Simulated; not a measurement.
System: GeSiC₂ (model structure, from the AlGaN2 type, P-4m2, No. 115). Method: G0W0@PBEsol (plane waves, hard PAW, contour deformation).

The cell is the one relaxed with PBEsol. Conventional cell: a = 3.1564 Å, b = 3.1564 Å, c = 4.4506 Å, α = 90.00°, β = 90.00°, γ = 90.00°.

One run with a 6×6×4 mesh, response cutoff 100 eV and 185 empty bands, not extrapolated in mesh or basis; no spin–orbit coupling. The gap on the mesh is indirect (1.38 eV in PBEsol): the conduction minimum lies at 0.5 0.5 0, which is not among the k points listed below.

Highest filled and lowest empty level by k point (fractions of the reciprocal vectors of the cell (3.156 -0.000 -0.000) (0.000 3.156 0.000) (-0.000 0.000 4.451) Å; eV from the valence maximum of each method):

```
k                 PBEsol filled  PBEsol empty  QP filled  QP empty
----------------  -------------  ------------  ---------  --------
0 0 0                      0.00          1.75       0.00      2.44
0 0 0.25                  -0.77          2.04          ?         ?
0 0 -0.5                  -1.87          3.19          ?         ?
0.167 0.167 -0.5          -1.11          5.13          ?         ?
0.167 0.333 0             -1.71          4.22          ?         ?
0.167 -0.5 0.25           -1.99          4.11          ?         ?
0.333 0.333 0.25          -2.63          3.31          ?         ?
0.333 0.333 -0.5          -2.19          4.76          ?         ?
```

### Question
Complete the blanks.

### Answer

- 0 0 0.25, QP filled: -0.83
- 0 0 0.25, QP empty: 2.82
- 0 0 -0.5, QP filled: -2.02
- 0 0 -0.5, QP empty: 4.11
- 0.167 0.167 -0.5, QP filled: -1.20
- 0.167 0.167 -0.5, QP empty: 6.21
- 0.167 0.333 0, QP filled: -1.84
- 0.167 0.333 0, QP empty: 5.13
- 0.167 -0.5 0.25, QP filled: -2.13
- 0.167 -0.5 0.25, QP empty: 5.09
- 0.333 0.333 0.25, QP filled: -2.82
- 0.333 0.333 0.25, QP empty: 4.20
- 0.333 0.333 -0.5, QP filled: -2.36
- 0.333 0.333 -0.5, QP empty: 5.72

Note: filled d or f shells below the valence bands can shift G0W0 gaps through exchange with them, which wasn't tested here; the cell keeps the symmetry of its start, so it can be a saddle point.

A model structure was made by putting elements into a prototype or built by hand; it is no filed structure, need not be a known phase, and can be a saddle point held by its symmetry.

The program is a code for electronic structure.
